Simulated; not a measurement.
Structures of equal composition on the (100) surface of rock-salt TaC: B on all C sites of the second plane; B on all C sites of the top plane. The slabs share one bottom face, and each structure is named by its start. These are constructed structures in small cells; real faces may alloy, dewet or reconstruct in larger ones, and not all known structures of the face are among them. Slabs of six atomic planes, Fermi-Dirac smearing of 0.1 eV. Bottom of the slabs: a bare face, its two planes held. Relaxed from the named starts with such symmetry as they have, on meshes of like density; energies extrapolated to zero smearing; no spin-orbit coupling, no U. Spin-polarised runs, if any, are marked in brackets, and their order is one that fits the cell; the others ran without spin.

Host crystal: rock-salt TaC, a metal or without a clear band gap (PBE).

The numbers are results of PBE (plane waves to 420 eV, PAW), not measurements.

Order them by energy per 1x1 cell (lowest first) at the level PBE.

B on all C sites of the second plane (0.000 eV), B on all C sites of the top plane (0.062 eV)
